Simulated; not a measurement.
How the equilibrium volume per atom of NiBr₂ (R-3m, No. 166) moves with the method

**Question.** Put these levels in order of the equilibrium volume per atom that they give for NiBr₂ (R-3m, No. 166), smallest first: PBE, PBE-D3(BJ), r²SCAN, r²SCAN-D4.

**Answer.** PBE-D3(BJ) (23.20 Å³/atom), r²SCAN-D4 (23.75 Å³/atom), r²SCAN (24.88 Å³/atom), PBE (27.76 Å³/atom)

Spin-polarised start: PBE, PBE-D3(BJ), r²SCAN, r²SCAN-D4. r²SCAN-D4, r²SCAN, PBE, PBE-D3(BJ): the magnetic order was assumed, not searched for or taken from measurement. The program's density-functional and Hartree–Fock values are scalar-relativistic unless marked +SOC, with PAW data made under PBE.
